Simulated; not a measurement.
The parent structure is HfC in the rock salt structure (space group Fm-3m, No. 225; a = 4.651 Å; relaxed with 0.1 eV smearing). Axes: x, y, z lie along the cube axes.

Level of theory: plane-wave PAW DFT at the PBE level (unnamed code 420 eV), without spin-orbit coupling.

Before the change:

| Property | Result |
|---|---|
| Pressure | 0.0 GPa |
| Shortest interatomic distance | 2.326 Å |

The change: the cell is stretched by 1.00 % along z with no lateral relaxation; the atoms relax in the strained cell.

Q: How does this affect the pressure, energy relative to the base and shortest interatomic distance?

A: The pressure (mean of the normal stresses, compression positive) goes from zero to -2.2 GPa; the energy increases by 1.9 meV/atom; the shortest interatomic distance stays 2.326 Å.

Stability against distortions was not tested. All final runs are without spin polarisation.
